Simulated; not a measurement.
We consider cubic perovskite KNiF3, described by HSE06 (plane waves, PAW).

Input:

Input:
```yaml
crystal:
  lattice:
    - [4.0381123844, 0.0, 0.0]
    - [0.0, 4.0381123844, 0.0]
    - [0.0, 0.0, 4.0381123844]
  atoms:
    - { symbol: K, position: [0.0, 0.0, 0.0], spin: 0.0 }
    - { symbol: Ni, position: [0.5, 0.5, 0.5], spin: 2.0 }
    - { symbol: F, position: [0.5, 0.0, 0.5], spin: 0.0 }
    - { symbol: F, position: [0.0, 0.5, 0.5], spin: 0.0 }
    - { symbol: F, position: [0.5, 0.5, 0.0], spin: 0.0 }
basis:
  ecutwfc: 460
  ecutrho_ratio: 4
  xc_grid: 2
kpoints:
  mp_grid: { grid: [6, 6, 6] }
hamiltonian:
  xc: hse06
  dispersion: none
  pseudopotentials: { kind: paw }
scf:
  occupations: { method: fermi_dirac, width: 0.01 }
  convergence: { dr2_threshold: 0.0000000005 }
output:
  forces: true
  stress: true
  eigenvalues: true
magnetization:
  spin_polarized: true
```

Excerpt of the program's output:

```
WARN output.stress: scf.exx.energy_threshold = 1e-6 eV is looser than the 5e-8 eV advised for a stress under a hybrid functional (1e-8 eV for each atom of the …
Crystal: 5 atoms, lattice volume = 65.847 Å³
Basis set: ecut = 460 eV, 1419 PW (Γ), exchange–correlation on 60×60×60 points (8 copies of the dense FFT grid, shifted against one another)
Bands: 30, of which v1, the nominal top of the filled ones, is band 24 counted from 1 (23 counted from 0)
Symmetry: 48 space group operations
Space group: Pm-3m (ITA 221), of the structure as read, at distance tolerance 4.0e-5 Å
k-points: 20 of 216
Initial density: superposition of atomic densities (chi_scale 0.1, normalization cell, long waves kept (reshape's long-wave potential 0.00 eV rms))
spin=Collinear: Kerker preconditioning applied to the charge; magnetization (m = ρ↑ − ρ↓) channel mixes plain (no charge-response kernel on spin).
Crystal: 5 atoms, lattice volume = 65.847 Å³
Initial density: handed on by an earlier stage of this run
Crystal: 5 atoms, lattice volume = 65.847 Å³
SCF 3 converged in 7 iterations: F = -9805.520422 eV  dr2 = 3.69e-10
Crystal: 5 atoms, lattice volume = 65.847 Å³
SCF 4 converged in 4 iterations: F = -9805.520421 eV  dr2 = 3.66e-11
Magnetization: 2.0000 μB (25.0000 up, 23.0000 down)
Free energy (F): -9805.520421 eV
Internal energy: -9805.520421 eV  (E = F + TS)
E sigma→0 (E₀):  -9805.520421 eV
Fermi energy:    6.598844 eV
--- Forces (eV/Å), atoms counted from 1 ---
  atom   1  K     -0.00000000     0.00000000     0.00000000
  atom   2  Ni     0.00000000    -0.00000000    -0.00000000
  atom   3  F      0.00000000    -0.00000000     0.00000000
  atom   4  F      0.00000000     0.00000000     0.00000000
  atom   5  F      0.00000000     0.00000000     0.00000000
--- Stress (GPa, compression-positive) ---
       -0.007608      -0.000000       0.000000
       -0.000000      -0.007608       0.000000
        0.000000       0.000000      -0.007608
  P = ⅓ Tr σ = -0.0076 GPa (-0.076 kbar)
```

The PAW data were made under PBE.

The run is spin-polarised with parallel starting moments, which need not be the measured order.

Note: the magnetic order was assumed, not searched for or taken from measurement. Note: this is a single point on the cubic cell, whose stability against distortion was not checked.
